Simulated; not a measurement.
## TlBr, response to strain

Consider TlBr in the CsCl type structure (space group Pm-3m, No. 221; a = 4.053 Å). Axes: x, y, z lie along the cube axes.

Strains are applied to the cell and any free atomic positions relax; under biaxial strain the out-of-plane vector relaxes too.

Level of theory: PBE, no spin-orbit coupling.

```tsv
biaxial strain, plane normal [111], relaxed out of plane (%)	out-of-plane strain (%)
0	0.00
0.42	-0.52
0.83	-0.97
1.25	?
1.67	-1.75
2.08	-2.10
2.5	-2.45
```

Question: Fit ε⊥ = −νε + γε² (strains in %) to the rows shown and predict the withheld row.

Answer: Least squares on the printed values gives ν = 1.23 (the biaxial Poisson response) and γ = 0.105 (largest residual 0.02 %); this predicts -1.38 %, and the run gives -1.37 %, in agreement.

No phonon test of stability was made.
